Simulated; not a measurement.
Lu: energy against strain

Lu (hcp, P6_3/mmc, 29.181 Å³/atom at rest, c along z) under a strain ε along a direction in the basal plane (axis x), the other axes held. PBE in a plane-wave DFT program (PAW, default set), 420 eV, 19×19×11 Γ-centred mesh, Fermi-Dirac smearing 0.10 eV; ions are relaxed within the symmetry of each cell.

Here s stands for strain and y for E less E0.

| strain (%) | E less E0 (meV/atom) |
|---|---|
| -1.50 | 1.77 |
| -1.00 | 0.74 |
| -0.50 | 0.16 |
| 0.00 | 0.00 |
| 0.50 | 0.26 |
| 1.00 | 0.92 |
| 1.50 | 1.96 |
| 3.00 | ? |

Fit y against s with a parabola, and predict the withheld value at s = 3.00.

Least squares gives y = 0.002 + 0.0736·s + 0.8281·s². Residuals (row less fit): 0.015, -0.016, -0.012, -0.002, 0.014, 0.016, -0.016; standard error 0.018 (degrees of freedom: 4). Twice the quadratic coefficient over the volume, 2 × 0.8281 meV × 10⁴ × 0.1602 / 29.181 Å³, is the elastic constant C11 = 91 ± 0.9 GPa. At the withheld row, y = 0.002 + 0.0736 × 3.0 + 0.8281 × 3.0² = 7.676 meV/atom. The calculation gives 7.31 meV/atom, 0.366 meV/atom below the prediction (5.0 % of the range of y in the table). The row lies outside the fitted rows, so this is an extrapolation. From the scatter of the fitted rows alone, a prediction at this place has a standard error of 0.071 meV/atom, so the miss is 5.2 times that.

One order more, fitted to all 13 runs of the series, follows each within 0.01, so the miss is the next term of a smooth law. In a metal these values are sensitive to mesh and smearing; energies are taken to zero smearing, stresses follow the free energy. Rows are the converged runs of the series near zero and its far end; series whose fitted rows scatter by over a few per cent of the range, as at a crossing or softening among them, aren't shown in this form. Most that stay on the fit to the last digits aren't either.
